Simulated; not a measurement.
# PbO: biaxial strain −1.20 %, plane normal [001], relaxed out of plane

Take PbO (space group P4/nmm, No. 129; a = 4.034 Å, c = 4.994 Å; layered, stacked along the Cartesian z axis) as the base. Axes: x, y, z lie along a, b, c of the conventional cell.

The change: biaxial strain −1.20 %, plane normal [001], relaxed out of plane (Cartesian); in-plane vectors clamped, the third vector and the atoms free.

All numbers come from PBE-D3(BJ) (PAW, no spin-orbit coupling). k-mesh 8×8×7 (Γ-centred); smearing 0.05 eV (Fermi–Dirac).

The volume per atom decreases by 0.14 Å³ to 20.18 Å³ and the space group stays P4/nmm (No. 129). The shortest interatomic distance decreases by 0.0111 Å to 2.329 Å and the pressure (mean of the normal stresses, compression positive) rises by 0.895 GPa, from 0.01 GPa to 0.90 GPa. The band gap shrinks by 0.08 eV to 1.19 eV (an upper bound: an edge found on the path is not a true extremum; both cells) and the out-of-plane strain comes out as +1.72 %. The ratio −ε⊥/ε∥ comes out as 1.44 and the mean in-plane stress (compression positive) is +1.4 GPa.

Cost of the whole job for the changed cell (relaxation, final SCF and bands): about 70 core-seconds (a rough figure).

Spin-orbit coupling, missing from the scalar runs, can matter with Pb. Whether these cells are dynamically stable was not tested. The D3 term's C6 switches between coordination references near this geometry, which can add small steps to energies.
